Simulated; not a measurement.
**Step by step: formation energy of SnSe (zinc blende, F-43m) from the elements**

We look at the formation energy of SnSe (zinc blende, F-43m) from the elements. Reaction: Se (P3₁21) + Sn (white tin) → SnSe (zinc blende). A negative value means that the right-hand side lies lower. The value is per atom of the solid.

SnSe (zinc blende, F-43m), 2 atoms in the cell; this is a structure built by hand that this text hasn't matched to a measured one; metallic (partly filled levels) with PBE. Conventional cell: a = b = c = 6.7351 Å, α = β = γ = 90.00°.

Setting: static, neutral cells (PAW) whose structures rest at the PBE+D3(BJ) level. The program runs with its default PAW set. Other levels take these structures. The lattices are those relaxed with PBE+D3(BJ), so at other levels the solids can be strained, which adds to the spread. The runs are scalar-relativistic, without spin-orbit coupling.

Total energies of the cells in eV, at zero smearing width. They compare only within one column; the weights balance every element.

```csv
cell,atoms,weight,r2SCAN+D4,LDA
SnSe (zinc blende),2,+3,-11517.21376,-11262.89200
Se (P3₁21),3,−1,-16434.67718,-16149.75143
Sn (white tin),2,−3/2,-12077.30681,-11759.05431
```

r2SCAN+D4: 3 × (-11517.21376) − (-16434.67718) − 3/2 × (-12077.30681) = -1.004 eV; dividing by 6 atoms gives -0.17 eV/atom.

LDA: 3 × (-11262.89200) − (-16149.75143) − 3/2 × (-11759.05431) = -0.343 eV; dividing by 6 atoms gives -0.06 eV/atom.

What follows from the r2SCAN+D4 value: A formula unit of SnSe has 2 atoms, so it forms with -0.1673 × 2 = -0.335 eV, or -32.3 kJ/mol at 96.485 kJ/mol per eV.
